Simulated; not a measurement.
A periodic model of amorphous Si40O80 on silicon (001): the first 72 atoms (Si72) started as the crystal, and the film has two interfaces. The film was packed at random, melted and quenched on the CHGNet potential while the crystal's atoms were held, annealed with the faces free, and all was then relaxed with DFT. O atoms were pushed apart under 1.9 Å during the dynamics, to hinder bonds among them. The hot cell started wider than the set density and was brought back towards it in steps. It is the lowest in DFT energy of 8 quenches. It is a model cell: composition and starting density were chosen by hand. No dispersion term was used. The lateral cell is the crystal's; c was relaxed. The relaxation (PBE, scalar-relativistic without spin-orbit coupling (plane waves to 420 eV, PAW)) ran on the zone centre alone; on a 2×2×1 Γ-centred mesh force components of up to 0.19 eV/Å and stress components of up to 1.3 GPa stay. A PBE run seeded with moments lost them. It is one small, fast-quenched sample.

```yaml
crystal:
  lattice:
    - [11.60362, 0.00000, 0.00000]
    - [0.00000, 11.60362, 0.00000]
    - [0.00000, 0.00000, 24.68180]
  atoms:
    - { symbol: Si, position: [0.13740, 0.03624, 0.01048] }
    - { symbol: Si, position: [0.14300, 0.30680, 0.99393] }
    - { symbol: Si, position: [0.21956, 0.71240, 0.99117] }
    - { symbol: Si, position: [0.47759, 0.94807, 0.00671] }
    - { symbol: Si, position: [0.53410, 0.37600, 0.99018] }
    - { symbol: Si, position: [0.49266, 0.74513, 0.02049] }
    - { symbol: Si, position: [0.85473, 0.98723, 0.02189] }
    - { symbol: Si, position: [0.82985, 0.37097, 0.98509] }
    - { symbol: Si, position: [0.82134, 0.71909, 0.01048] }
    - { symbol: Si, position: [0.00572, 0.02639, 0.07847] }
    - { symbol: Si, position: [0.98697, 0.35140, 0.04932] }
    - { symbol: Si, position: [0.99855, 0.65419, 0.04905] }
    - { symbol: Si, position: [0.35390, 0.00334, 0.07553] }
    - { symbol: Si, position: [0.36978, 0.35863, 0.05154] }
    - { symbol: Si, position: [0.33406, 0.68671, 0.07323] }
    - { symbol: Si, position: [0.68415, 0.01745, 0.06662] }
    - { symbol: Si, position: [0.68357, 0.35851, 0.05270] }
    - { symbol: Si, position: [0.66314, 0.69624, 0.06720] }
    - { symbol: Si, position: [0.99629, 0.20476, 0.11649] }
    - { symbol: Si, position: [0.00975, 0.50465, 0.11271] }
    - { symbol: Si, position: [0.02033, 0.86415, 0.13075] }
    - { symbol: Si, position: [0.34620, 0.19321, 0.11086] }
    - { symbol: Si, position: [0.35687, 0.50910, 0.11883] }
    - { symbol: Si, position: [0.34589, 0.84504, 0.13297] }
    - { symbol: Si, position: [0.67543, 0.19450, 0.11166] }
    - { symbol: Si, position: [0.67707, 0.51887, 0.11450] }
    - { symbol: Si, position: [0.67481, 0.85314, 0.12480] }
    - { symbol: Si, position: [0.17396, 0.19767, 0.16602] }
    - { symbol: Si, position: [0.18017, 0.50897, 0.16944] }
    - { symbol: Si, position: [0.18098, 0.85100, 0.18553] }
    - { symbol: Si, position: [0.51169, 0.19165, 0.16835] }
    - { symbol: Si, position: [0.51981, 0.51155, 0.17593] }
    - { symbol: Si, position: [0.51564, 0.84377, 0.18226] }
    - { symbol: Si, position: [0.83388, 0.19037, 0.17135] }
    - { symbol: Si, position: [0.84352, 0.51589, 0.17063] }
    - { symbol: Si, position: [0.84417, 0.84855, 0.17692] }
    - { symbol: Si, position: [0.17696, 0.03356, 0.22438] }
    - { symbol: Si, position: [0.17351, 0.34854, 0.22967] }
    - { symbol: Si, position: [0.18197, 0.67121, 0.22954] }
    - { symbol: Si, position: [0.51587, 0.02469, 0.22319] }
    - { symbol: Si, position: [0.52032, 0.34569, 0.23190] }
    - { symbol: Si, position: [0.51508, 0.67356, 0.23453] }
    - { symbol: Si, position: [0.83681, 0.02237, 0.22514] }
    - { symbol: Si, position: [0.83895, 0.35040, 0.22831] }
    - { symbol: Si, position: [0.84910, 0.67901, 0.23000] }
    - { symbol: Si, position: [0.00563, 0.01770, 0.27489] }
    - { symbol: Si, position: [0.99994, 0.34362, 0.28570] }
    - { symbol: Si, position: [0.01831, 0.66443, 0.28452] }
    - { symbol: Si, position: [0.34886, 0.02204, 0.27432] }
    - { symbol: Si, position: [0.34678, 0.34648, 0.28091] }
    - { symbol: Si, position: [0.34393, 0.67005, 0.28780] }
    - { symbol: Si, position: [0.67323, 0.02643, 0.28274] }
    - { symbol: Si, position: [0.68800, 0.35047, 0.29152] }
    - { symbol: Si, position: [0.68348, 0.67938, 0.28659] }
    - { symbol: Si, position: [0.99219, 0.16494, 0.33834] }
    - { symbol: Si, position: [0.99817, 0.50443, 0.34541] }
    - { symbol: Si, position: [0.01454, 0.84887, 0.32610] }
    - { symbol: Si, position: [0.34966, 0.17638, 0.33316] }
    - { symbol: Si, position: [0.33471, 0.49902, 0.34283] }
    - { symbol: Si, position: [0.33743, 0.85741, 0.32850] }
    - { symbol: Si, position: [0.67625, 0.17715, 0.34783] }
    - { symbol: Si, position: [0.71046, 0.52017, 0.34544] }
    - { symbol: Si, position: [0.66535, 0.85838, 0.33503] }
    - { symbol: Si, position: [0.17296, 0.16061, 0.37578] }
    - { symbol: Si, position: [0.16839, 0.43554, 0.38849] }
    - { symbol: Si, position: [0.17391, 0.89720, 0.38073] }
    - { symbol: Si, position: [0.50029, 0.20192, 0.39728] }
    - { symbol: Si, position: [0.47543, 0.47081, 0.40951] }
    - { symbol: Si, position: [0.49291, 0.86142, 0.38989] }
    - { symbol: Si, position: [0.83945, 0.11807, 0.40369] }
    - { symbol: Si, position: [0.85319, 0.56607, 0.41133] }
    - { symbol: Si, position: [0.84481, 0.84075, 0.37626] }
    - { symbol: Si, position: [0.79556, 0.22745, 0.52357] }
    - { symbol: Si, position: [0.90725, 0.41265, 0.74426] }
    - { symbol: Si, position: [0.61274, 0.85598, 0.66331] }
    - { symbol: Si, position: [0.60175, 0.16676, 0.60340] }
    - { symbol: Si, position: [0.64905, 0.82832, 0.53619] }
    - { symbol: Si, position: [0.57313, 0.43780, 0.61373] }
    - { symbol: Si, position: [0.82795, 0.19181, 0.93687] }
    - { symbol: Si, position: [0.17962, 0.37254, 0.87366] }
    - { symbol: Si, position: [0.90628, 0.38548, 0.55445] }
    - { symbol: Si, position: [0.10702, 0.24623, 0.76801] }
    - { symbol: Si, position: [0.05306, 0.94940, 0.58029] }
    - { symbol: Si, position: [0.43839, 0.03438, 0.61565] }
    - { symbol: Si, position: [0.02356, 0.73761, 0.65091] }
    - { symbol: Si, position: [0.38023, 0.03061, 0.88998] }
    - { symbol: Si, position: [0.59002, 0.20869, 0.88492] }
    - { symbol: Si, position: [0.18236, 0.75573, 0.82112] }
    - { symbol: Si, position: [0.18646, 0.55767, 0.68497] }
    - { symbol: Si, position: [0.93375, 0.11325, 0.83375] }
    - { symbol: Si, position: [0.47308, 0.67843, 0.47854] }
    - { symbol: Si, position: [0.01218, 0.56817, 0.83678] }
    - { symbol: Si, position: [0.31680, 0.76009, 0.52878] }
    - { symbol: Si, position: [0.89765, 0.90458, 0.49149] }
    - { symbol: Si, position: [0.29940, 0.59936, 0.79193] }
    - { symbol: Si, position: [0.46669, 0.98328, 0.46993] }
    - { symbol: Si, position: [0.60887, 0.60081, 0.84231] }
    - { symbol: Si, position: [0.36311, 0.91134, 0.78312] }
    - { symbol: Si, position: [0.38262, 0.50074, 0.86168] }
    - { symbol: Si, position: [0.12693, 0.96892, 0.89221] }
    - { symbol: Si, position: [0.13105, 0.50075, 0.50849] }
    - { symbol: Si, position: [0.53100, 0.71248, 0.75672] }
    - { symbol: Si, position: [0.94290, 0.52893, 0.65983] }
    - { symbol: Si, position: [0.75689, 0.18625, 0.78628] }
    - { symbol: Si, position: [0.25708, 0.08840, 0.70577] }
    - { symbol: Si, position: [0.75718, 0.07033, 0.70111] }
    - { symbol: Si, position: [0.32228, 0.95812, 0.54289] }
    - { symbol: Si, position: [0.33156, 0.54061, 0.59140] }
    - { symbol: Si, position: [0.13210, 0.75407, 0.48507] }
    - { symbol: Si, position: [0.01066, 0.98228, 0.67092] }
    - { symbol: Si, position: [0.49515, 0.63066, 0.94490] }
    - { symbol: Si, position: [0.81586, 0.54233, 0.91819] }
    - { symbol: O, position: [0.20908, 0.53554, 0.74915] }
    - { symbol: O, position: [0.21367, 0.21359, 0.72784] }
    - { symbol: O, position: [0.18916, 0.78620, 0.42532] }
    - { symbol: O, position: [0.59081, 0.70804, 0.51492] }
    - { symbol: O, position: [0.16786, 0.29350, 0.40287] }
    - { symbol: O, position: [0.88367, 0.47329, 0.60478] }
    - { symbol: O, position: [0.32006, 0.38061, 0.88004] }
    - { symbol: O, position: [0.73061, 0.54106, 0.86389] }
    - { symbol: O, position: [0.54895, 0.29692, 0.60656] }
    - { symbol: O, position: [0.68312, 0.16110, 0.54759] }
    - { symbol: O, position: [0.83326, 0.16965, 0.46560] }
    - { symbol: O, position: [0.04778, 0.80369, 0.59066] }
    - { symbol: O, position: [0.23988, 0.05794, 0.88631] }
    - { symbol: O, position: [0.49122, 0.92549, 0.65220] }
    - { symbol: O, position: [0.55371, 0.51094, 0.96957] }
    - { symbol: O, position: [0.34391, 0.03164, 0.75073] }
    - { symbol: O, position: [0.54677, 0.30151, 0.93257] }
    - { symbol: O, position: [0.04150, 0.77011, 0.08156] }
    - { symbol: O, position: [0.33638, 0.10141, 0.65136] }
    - { symbol: O, position: [0.98016, 0.84684, 0.68908] }
    - { symbol: O, position: [0.92735, 0.50860, 0.79235] }
    - { symbol: O, position: [0.32753, 0.68065, 0.58474] }
    - { symbol: O, position: [0.41314, 0.63425, 0.75299] }
    - { symbol: O, position: [0.84927, 0.85589, 0.99563] }
    - { symbol: O, position: [0.17890, 0.98790, 0.55330] }
    - { symbol: O, position: [0.19063, 0.48231, 0.45034] }
    - { symbol: O, position: [0.02478, 0.41470, 0.52267] }
    - { symbol: O, position: [0.00855, 0.00356, 0.85955] }
    - { symbol: O, position: [0.39709, 0.92812, 0.84636] }
    - { symbol: O, position: [0.07742, 0.63027, 0.50417] }
    - { symbol: O, position: [0.11838, 0.33877, 0.93025] }
    - { symbol: O, position: [0.24724, 0.96298, 0.03284] }
    - { symbol: O, position: [0.70208, 0.93851, 0.69766] }
    - { symbol: O, position: [0.09449, 0.96735, 0.95635] }
    - { symbol: O, position: [0.49544, 0.11685, 0.45142] }
    - { symbol: O, position: [0.13024, 0.49678, 0.85210] }
    - { symbol: O, position: [0.77936, 0.84330, 0.51114] }
    - { symbol: O, position: [0.90480, 0.24315, 0.56733] }
    - { symbol: O, position: [0.45684, 0.53957, 0.46789] }
    - { symbol: O, position: [0.66359, 0.82741, 0.60226] }
    - { symbol: O, position: [0.59895, 0.73341, 0.69783] }
    - { symbol: O, position: [0.78196, 0.65554, 0.95374] }
    - { symbol: O, position: [0.59404, 0.51904, 0.38444] }
    - { symbol: O, position: [0.80755, 0.31610, 0.76212] }
    - { symbol: O, position: [0.03058, 0.34487, 0.73944] }
    - { symbol: O, position: [0.30279, 0.51581, 0.65478] }
    - { symbol: O, position: [0.07934, 0.48460, 0.65926] }
    - { symbol: O, position: [0.56772, 0.93654, 0.51479] }
    - { symbol: O, position: [0.78725, 0.37100, 0.51624] }
    - { symbol: O, position: [0.51891, 0.48820, 0.84281] }
    - { symbol: O, position: [0.91929, 0.20516, 0.88550] }
    - { symbol: O, position: [0.47941, 0.84371, 0.76408] }
    - { symbol: O, position: [0.94405, 0.56994, 0.89422] }
    - { symbol: O, position: [0.69121, 0.14614, 0.65426] }
    - { symbol: O, position: [0.48934, 0.73103, 0.41760] }
    - { symbol: O, position: [0.16476, 0.83789, 0.87496] }
    - { symbol: O, position: [0.45889, 0.48871, 0.58101] }
    - { symbol: O, position: [0.05250, 0.69506, 0.81411] }
    - { symbol: O, position: [0.01862, 0.14221, 0.78208] }
    - { symbol: O, position: [0.41680, 0.98290, 0.94906] }
    - { symbol: O, position: [0.47184, 0.13335, 0.87359] }
    - { symbol: O, position: [0.94621, 0.99112, 0.53856] }
    - { symbol: O, position: [0.13723, 0.01611, 0.69652] }
    - { symbol: O, position: [0.25313, 0.38279, 0.01407] }
    - { symbol: O, position: [0.23785, 0.84600, 0.77562] }
    - { symbol: O, position: [0.70104, 0.14639, 0.91439] }
    - { symbol: O, position: [0.37366, 0.58558, 0.91597] }
    - { symbol: O, position: [0.23190, 0.48366, 0.55344] }
    - { symbol: O, position: [0.84867, 0.71736, 0.40816] }
    - { symbol: O, position: [0.15823, 0.27974, 0.82669] }
    - { symbol: O, position: [0.56748, 0.68560, 0.89260] }
    - { symbol: O, position: [0.01002, 0.82811, 0.47848] }
    - { symbol: O, position: [0.15008, 0.69320, 0.67426] }
    - { symbol: O, position: [0.86052, 0.96166, 0.42781] }
    - { symbol: O, position: [0.87279, 0.08391, 0.97352] }
    - { symbol: O, position: [0.89741, 0.06027, 0.68710] }
    - { symbol: O, position: [0.09509, 0.64176, 0.99943] }
    - { symbol: O, position: [0.48768, 0.33215, 0.42337] }
    - { symbol: O, position: [0.17755, 0.16922, 0.99635] }
    - { symbol: O, position: [0.60266, 0.01375, 0.01005] }
```

Cut-offs for bonds: Si-Si 2.60 Å, Si-O 2.02 Å, O-O 1.58 Å. Two cations that share two anions don't count as bonded, nor two that share one unless they lie closer than Si-Si 2.38 Å. Bonds from atoms of the crystal to atoms of the film: 37 Si-O, 4 Si-Si.

At PBE the highest filled and lowest empty level of the cell lie 0.51 eV apart on a 2×2×1 Γ-centred mesh and 0.61 eV at the zone centre alone. Single points at the zone centre follow on the same geometry (r2SCAN at 500 eV). Shares are charges in the atoms' smoothed Voronoi cells, summed over 1 Å slices within the crystal's planes.

**Question.** What gap do r2SCAN give at the zone centre, and where do the two edge levels lie?

**Answer.** 
| functional | gap at the zone centre (eV) | share of the highest filled level in the crystal's slices | share of the lowest empty level there |
|---|---|---|---|
| PBE | 0.61 | 0.94 | 0.98 |
| r2SCAN | 0.72 | 0.94 | 0.98 |
At r2SCAN the highest filled level lies in the crystal and the lowest empty one in the crystal. With both there, this is a gap of the thin crystal layer with its faces, not of the bulk crystal.
